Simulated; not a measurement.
Start from RbMnF3 in the cubic perovskite structure (space group Pm-3m, No. 221; a = 4.223 Å; ferromagnetic).

Method: Kohn–Sham DFT with the PBEsol functional, run with PAW and 420 eV plane waves, no spin-orbit coupling.

Each order is relaxed in cell and atoms; arrows give the starting signs on the magnetic atoms.

One change was made to it. Results:

The band gap grows by 0.70 eV (1.37 eV → 2.07 eV); the energy decreases by 11 meV/atom.

Q: Name the change that was made.
A. non-magnetic
B. ↑↓ start, q = (0, 1/2, 1/2), 10 atoms
C. ↑↓ start, q = (0, 0, 1/2), 10 atoms
D. ↑↓ start, q = (1/2, 1/2, 1/2), 10 atoms

A: B, ↑↓ start, q = (0, 1/2, 1/2), 10 atoms. For comparison, the band gap in the other runs: non-magnetic gives zero; ↑↓ start, q = (0, 0, 1/2), 10 atoms gives 1.54 eV; ↑↓ start, q = (1/2, 1/2, 1/2), 10 atoms gives 2.62 eV.

The magnetic state is the one reached from the starting moments; the real material's order can differ, and small cells can't hold many antiferromagnetic ones. Stability against distortions was not tested. No Hubbard U is applied, and correlation can decide whether such a compound is a metal. Spin-polarised in the final run: ↑↓ start, q = (0, 1/2, 1/2), 10 atoms, base, ↑↓ start, q = (0, 0, 1/2), 10 atoms and ↑↓ start, q = (1/2, 1/2, 1/2), 10 atoms; the other runs are not. Many cubic perovskites are stable only at high temperature; tilts and polar distortions were not tested.
